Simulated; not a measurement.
Consider this model of liquid or glassy (it is in mid-quench) Al32O48. The frame is taken from the quench, at a set temperature of 1350 K (mean kinetic temperature of the ramp that ends there 1529 K), run with the CHGNet potential and a short-range wall. O atoms were pushed apart under 1.9 Å during the dynamics, to hinder bonds among them. The volume is set by the preparation, not predicted. It is a model cell: composition and starting density were chosen by hand, and all elements were melted together. The stretch lasted under a few ps.

```
Al2O3
1.0
    9.49557     0.00000     0.00000
    0.00000     9.49557     0.00000
    0.00000     0.00000     9.49557
Al O
32 48
Direct
  0.04137   0.02420   0.58579
  0.70172   0.46079   0.83741
  0.17499   0.53789   0.91085
  0.57318   0.14631   0.88485
  0.01194   0.76442   0.72036
  0.56151   0.79078   0.85744
  0.92002   0.41110   0.03535
  0.71222   0.10592   0.44429
  0.55007   0.99119   0.63184
  0.47173   0.66821   0.45592
  0.17783   0.50382   0.45713
  0.53990   0.15257   0.18385
  0.03062   0.65850   0.19610
  0.36421   0.54749   0.14979
  0.28943   0.12757   0.03085
  0.69609   0.66103   0.07506
  0.77446   0.80390   0.42795
  0.39496   0.38357   0.82540
  0.75267   0.96685   0.12307
  0.05532   0.33344   0.73088
  0.00521   0.06124   0.89774
  0.32724   0.80817   0.68370
  0.71001   0.43280   0.30905
  0.93187   0.27724   0.34620
  0.47287   0.87231   0.21416
  0.31445   0.17402   0.59451
  0.03664   0.98716   0.21539
  0.84231   0.51122   0.57632
  0.24948   0.82186   0.01262
  0.17993   0.80999   0.43907
  0.24251   0.27310   0.28435
  0.54525   0.35581   0.53891
  0.87666   0.70795   0.56247
  0.11383   0.70657   0.86370
  0.87701   0.64992   0.12275
  0.90856   0.97744   0.05117
  0.63059   0.82528   0.06037
  0.32138   0.48236   0.31364
  0.36034   0.98787   0.64740
  0.09412   0.65470   0.38475
  0.40215   0.17920   0.87585
  0.37987   0.25975   0.14042
  0.12604   0.50548   0.08687
  0.19817   0.36008   0.84857
  0.65288   0.64180   0.89364
  0.37364   0.23068   0.42534
  0.96586   0.23229   0.87315
  0.62387   0.01502   0.27593
  0.37374   0.38249   0.65348
  0.13785   0.13350   0.18685
  0.58669   0.51473   0.46419
  0.70341   0.94931   0.52673
  0.33255   0.63232   0.57836
  0.16523   0.00593   0.96173
  0.10432   0.33521   0.39291
  0.13110   0.16927   0.64883
  0.40419   0.00682   0.13380
  0.57227   0.33184   0.88781
  0.85829   0.48095   0.39372
  0.58188   0.17971   0.60035
  0.15119   0.83683   0.62657
  0.08421   0.96435   0.39678
  0.96273   0.95646   0.75843
  0.60959   0.74121   0.33360
  0.65991   0.11951   0.04362
  0.88945   0.15784   0.47876
  0.13183   0.83982   0.15824
  0.63947   0.25563   0.31020
  0.53391   0.76741   0.65870
  0.71346   0.41559   0.65496
  0.35470   0.71935   0.15446
  0.37647   0.79970   0.87858
  0.02842   0.48514   0.63228
  0.85275   0.31456   0.17451
  0.87700   0.85984   0.27717
  0.59695   0.51708   0.15356
  0.35673   0.51572   0.95130
  0.57803   0.99076   0.81835
  0.36047   0.82142   0.39827
  0.87412   0.49171   0.87129
```

Level of theory: PBE, scalar-relativistic without spin-orbit coupling (plane waves to 420 eV, PAW). Sampling: the zone centre alone; Fermi-Dirac width 0.1 eV; no spin polarisation.

### Question
What static pressure (without the ions' kinetic part) does the frame have on this sampling and cutoff?

### Answer
3.34 GPa

### Question
Which atoms bear the largest forces, and how large is the r.m.s. force component?

### Answer
Al25 (6.57 eV/Å along [0.31, -0.75, 0.59]), Al23 (6.52 eV/Å along [-0.79, 0.25, -0.56]), O78 (5.73 eV/Å along [0.36, -0.85, -0.38]), O41 (5.63 eV/Å along [-1.00, -0.05, 0.03]), Al18 (5.11 eV/Å along [-0.05, -0.50, 0.87]), O58 (4.95 eV/Å along [0.64, 0.73, -0.23]), O49 (4.78 eV/Å along [0.28, -0.46, -0.84]), Al14 (4.68 eV/Å along [0.54, -0.75, -0.39]). The r.m.s. component is 1.75 eV/Å.
